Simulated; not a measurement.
An input (DFT with PBE, PAW potentials and a 420 eV plane-wave cutoff, no SOC):

Input:
```yaml
crystal:
  lattice:
    - [0.0339062985, 2.1384799965, 2.1261307376]
    - [2.1545123677, 0.013540854, 2.1464961821]
    - [2.1574371922, 2.1617702655, 0.0106160296]
  atoms:
    - { symbol: Ti, position: [0, 0, 0] }
    - { symbol: C, position: [0.5, 0.5, 0.5] }
basis: { ecutwfc: 420, ecutrho_ratio: 4, xc_grid: 2, fft_grid_basis: typed }
kpoints: { mp_grid: { grid: [23, 23, 23] } }
hamiltonian:
  xc: pbe
  dispersion: none
  pseudopotentials: { kind: paw }
scf: { occupations: { method: fermi_dirac, width: 0.1 }, convergence: { dr2_threshold: 0.0000000002 } }
relax: { f_tol: 0.005, max_steps: 50 }
output: { forces: true, stress: true }
checkpoint: { write: state.ck, write_every: 1000 }
```

Problem. Which symmetry and how many k-points will the program report, and about how many plane waves at Γ?

Solution. Space group P-1 (ITA 2) with 2 operations, k-points 6084 of 12167, and 367 plane waves at Γ.

Problem. And the final pressure?

Solution. 10.93 GPa (compression positive).

The cells carry an imposed strain or load. Stability against distortions was not tested. The final runs are not spin-polarised. The cell was made from TiC in the rock salt structure (space group Fm-3m, No. 225) by this change: strain tensor (xx, yy, zz, yz, xz, xy) = (−1.27, −1.07, −1.64, −0.23, +0.72, +0.85) %.
